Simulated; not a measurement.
Start from MgTe in the zinc blende structure (space group F-43m, No. 216; a = 6.5094 Å). Axes: x, y, z lie along the cube axes.

Calculations: plane-wave PAW DFT at the PBE level (unnamed code 420 eV), without spin-orbit coupling.

Now apply this change: biaxial strain +1.67 %, plane normal [111], relaxed out of plane (Cartesian); in-plane vectors clamped, the third vector and the atoms free.

Question: Estimate the effect on the energy relative to the base and out-of-plane strain.

Answer: The energy rises by 3.7 meV/atom; the out-of-plane strain amounts to -1.30 %.

Stability against distortions was not tested.
